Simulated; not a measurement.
# A computed series for HfO2: response to strain

Start from HfO2 in the fluorite structure (space group Fm-3m, No. 225; a = 5.001 Å). Axes: x, y, z lie along the cube axes.

Strains are applied to the cell and any free atomic positions relax; under biaxial strain the out-of-plane vector relaxes too.

Calculations: plane-wave PAW DFT at the LDA level (unnamed code 420 eV), without spin-orbit coupling.

Notes on the quantities. energy relative to the base: free energy F.

```tsv
biaxial strain, plane normal [001], relaxed out of plane (%)	energy relative to the base (meV/atom)
-3	42.0
-2.5	28.8
-2	?
-1.5	10.1
-1	4.4
-0.5	1.0
0	0.0
```

Q: Fit ΔE = Aε² + Bε³ (ε in %) to the rows shown and predict the withheld row.

A: Least squares on the printed values gives A = 4.30 and B = -0.12 meV/atom (largest residual 0.1 meV/atom); this predicts 18.2 meV/atom, and the run gives 18.3 meV/atom, in agreement.

No phonon test of stability was made. This is not the structure that HfO2 has at room temperature and ambient pressure.
